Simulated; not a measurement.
## MgS under a change: biaxial strain −2.50 %, plane normal [111], relaxed out of plane

The parent structure is MgS in the rock salt structure (space group Fm-3m, No. 225; a = 5.2297 Å). Axes: x, y, z lie along the cube axes.

It is then changed as follows: compressive biaxial strain of 2.50 % in the plane normal to [111], as in epitaxy on a mismatched substrate; the out-of-plane cell vector and the atoms relax.

Method: plane-wave PAW DFT at the PBE level (unnamed code 420 eV), no spin-orbit coupling. Settings: 11×11×11 k-points, 0.05 eV Fermi–Dirac smearing.

| quantity | base | changed | shift |
|---|---|---|---|
| volume per atom | 17.88 Å³ | 17.22 Å³ | -0.66 Å³ |
| space group | Fm-3m (No. 225) | R-3m (No. 166) | – |
| shortest interatomic distance | 2.615 Å | 2.583 Å | -0.032 Å |
| energy relative to the base (free energy F) | 0 meV/atom | +12 meV/atom | +12 meV/atom |
| pressure (mean of the normal stresses, compression positive) | 0.00 GPa | 3.00 GPa | +3.00 GPa |
| band gap | 2.76 eV | 2.68 eV | -0.074 eV |
| gap character | – | indirect, Γ → F | – |
| smallest direct gap | 3.60 eV | 3.73 eV | +0.13 eV |
| valence-band top at Γ (three highest levels, from the VBM) | 0.00, 0.00, 0.00 eV | 0.00, 0.00, -0.37 eV | – |
| valley order (the lowest conduction-band minima on the path, energy above the VBM, named in the base's zone) | X along ⟨100⟩ 2.76 eV; Γ 3.60 eV | X along [010] 2.68 eV; Γ 3.73 eV | – |
| out-of-plane strain | – | +1.32 % | – |
| ratio −ε⊥/ε∥ | – | 0.53 | – |
| mean in-plane stress (compression positive) | – | +4.5 GPa | – |

Cost of the whole job for the changed cell (relaxation, final SCF and bands): around 13 core-seconds (rough).

Stability against distortions was not tested. Labels are those of the standard path for the cell's own space group.
